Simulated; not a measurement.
## What isotropic strain +1.00 % does to GaN

Consider GaN in the zinc blende structure (space group F-43m, No. 216; a = 4.549 Å).

It is then changed as follows: the cell is scaled by 1.0100 in all directions; the atoms relax in the strained cell.

Method: PBE, PAW, 420 eV (no spin-orbit coupling). k-mesh 12×12×12 (Γ-centred); smearing 0.05 eV (Fermi–Dirac).

Volume per atom: 12.12 Å³ (base 11.76 Å³)
Space group: F-43m (No. 216) (base F-43m (No. 216))
Shortest interatomic distance: 3.759 bohr (base 3.722 bohr)
Energy relative to the base (free energy F): +5.5 meV/atom
Band gap: 1.35 eV (base 1.54 eV)
Gap character: direct at Γ (base direct at Γ)
Mean gap deformation potential ΔEg/Δln V: -6.4 eV
Electron mass: 0.13 mₑ (at Γ) (base 0.14 mₑ (at Γ))

The electron masses come from finite differences of ±0.01 Å⁻¹. No phonon test of stability was made. This is not the structure that GaN has at room temperature and ambient pressure.
